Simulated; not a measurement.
Functionals compared on H on the 1x1 (100) surface of rock-salt TiC (cut with top plane C + Ti), one in a 2x2 cell, started at the site 'top C', in the program (plane waves, PAW). The structure was relaxed with PBE; the other rows are single points on it, each with its references at the same level. Cutoff 420 eV (500 eV for r2SCAN).

Host crystal: rock-salt TiC, a metal or without a clear band gap (PBE).

Model: 33-atom slab, 6.6 Å thick at the start under the adsorbate (thin: gaps and levels are the slab's own), 5x5x1 mesh, Fermi-Dirac 0.1 eV, dipole correction, 16 atoms held, the rest relaxed; held to the start's symmetry, so lower structures may exist; no spin, no spin-orbit, no U, no dispersion correction. At the end it is bonded to C. In PBE it is, or lies within 0.03 eV of, the lowest of the starts that converged. These notes are the PBE run's. Adsorption energies are against ½ H2(g). A negative adsorption energy means that the adsorbate is more stable on the surface than in its reference.

```
functional  adsorption energy (eV)  work function of the top face (eV)  change of the work function (eV)  rough cost of the single point
----------  ----------------------  ----------------------------------  --------------------------------  ------------------------------
PBE                          -0.47                                3.76                             -0.69                               –
RPBE                         -0.32                                3.61                             -0.68  around 60 core-seconds (rough)
r2SCAN                       -0.51                                3.78                             -0.73        roughly 120 core-seconds
```

The program is a code for electronic structure.
